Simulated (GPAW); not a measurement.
Band structure of ZnCu2GeS4 (I-4, 8 atoms in the cell).

```
ZnCu2GeS4
1.0
   -2.70115     2.70115     5.41077
    2.70115    -2.70115     5.41077
    2.70115     2.70115    -5.41077
Cu Zn Ge S
2 1 1 4
Direct
  0.00000   0.00000   0.00000
  0.75000   0.25000   0.50000
  0.25000   0.75000   0.50000
  0.50000   0.50000   0.00000
  0.62900   0.62800   0.51300
  0.11500   0.11600   0.48700
  0.37200   0.88500   0.00100
  0.88400   0.37100   0.99900
```

Computed with PBE, GPAW PAW datasets PBE (gpaw-data 1.0.1) (plane waves; GPAW 25.7.0).

Settings: mode = pw; ecut = 850 eV; xc = PBE; kpts = 4 4 4; mesh shift (steps) = 0 0 0; occupations.name = fermi-dirac; occupations.width = 0.1 eV; nbands = -14; symmetry.symmorphic = false; symmetry.tolerance = 0.0005; maxiter = 120; bandpath_npoints = 40.

The starting cell was generated: these elements placed on a structure prototype, without a prior relaxation; it need not be a known phase or ordering of this composition. Its lattice was rescaled by a random factor within 2.5 % of one. Spin polarisation is off. The run gives no clean gap (levels at the Fermi energy touch, overlap or are partly filled at this smearing), which alone does not show that the compound is a metal.

Levels in eV from the Fermi level, bands 28 to 35:
```csv
point,28,29,30,31,32,33,34,35
Γ,-1.57,-0.16,-0.16,-0.09,-0.06,1.88,2.70,3.34
X,-0.92,-0.78,-0.58,-0.47,0.07,2.33,2.83,3.68
Y,-0.94,-0.83,-0.74,-0.66,0.30,2.49,3.18,3.52
S,-1.42,-1.20,-0.78,-0.65,0.88,2.33,2.87,3.69
Z,-1.23,-1.20,-0.95,-0.95,0.75,1.95,1.95,2.14
S1,-1.42,-1.20,-0.78,-0.65,0.88,2.33,2.87,3.69
N,-1.28,-1.20,-1.14,-0.62,1.00,2.82,3.00,3.89
P,-0.86,-0.85,-0.68,-0.65,0.36,2.75,2.88,3.32
Y1,-0.94,-0.83,-0.74,-0.66,0.30,2.49,3.18,3.52
```

Bands cross the Fermi level along this path, so the cell is metallic at this level.
